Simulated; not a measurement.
**GaN: pressure series**

Base system: GaN in the zinc blende structure (space group F-43m, No. 216; a = 4.498 Å).

Cell and atoms are relaxed at each pressure.

Level of theory: r2SCAN (plane waves to 500 eV, PAW, no spin-orbit coupling), earlier PAW set.

Notes on the quantities. hole mass: degenerate bands, along [100]; the dip of the two heavy masses at 1.5 GPa is numerical scatter, so small changes in them carry no meaning; enthalpy: H = E + PV relative to the base's energy.

```
variant           band gap  lattice parameter a                   hole mass       enthalpy
----------------  --------  -------------------  --------------------------  -------------
base               2.17 eV              4.498 Å  0.18, 0.86, 0.86 mₑ (at Γ)              –
pressure −2 GPa    2.10 eV              4.514 Å                         ___  -0.14 eV/atom
pressure −1 GPa    2.13 eV              4.506 Å  0.18, 0.86, 0.86 mₑ (at Γ)  -0.07 eV/atom
pressure 0.3 GPa   2.18 eV              4.496 Å  0.18, 0.85, 0.85 mₑ (at Γ)  +0.02 eV/atom
pressure 0.7 GPa   2.19 eV              4.493 Å  0.18, 0.85, 0.85 mₑ (at Γ)  +0.05 eV/atom
pressure 1.5 GPa   2.22 eV              4.487 Å  0.18, 0.82, 0.82 mₑ (at Γ)  +0.11 eV/atom
pressure 3 GPa     2.27 eV              4.476 Å  0.18, 0.85, 0.85 mₑ (at Γ)  +0.21 eV/atom
pressure 5 GPa     2.33 eV                  ___  0.19, 0.84, 0.84 mₑ (at Γ)  +0.35 eV/atom
pressure 7.5 GPa   2.41 eV              4.445 Å  0.19, 0.84, 0.84 mₑ (at Γ)  +0.52 eV/atom
pressure 10 GPa    2.48 eV              4.429 Å                         ___  +0.69 eV/atom
```

### Question
Some entries are withheld; estimate them.

### Answer

- pressure −2 GPa, hole mass: 0.17, 0.86, 0.86 mₑ (at Γ)
- pressure 5 GPa, lattice parameter a: 4.462 Å
- pressure 10 GPa, hole mass: 0.20, 0.83, 0.83 mₑ (at Γ)

Load acts through the strain it causes; cell and atoms are relaxed under it. Masses are band curvatures over ±0.01 Å⁻¹ around the edge. Stability against distortions was not tested. Tetrahedral semiconductors of this kind turn to denser phases somewhere between about 1 and 50 GPa; those were not computed, so compressed cells here can lie past the real transition. This is not the structure that GaN has at room temperature and ambient pressure.

The program is a code for electronic structure.
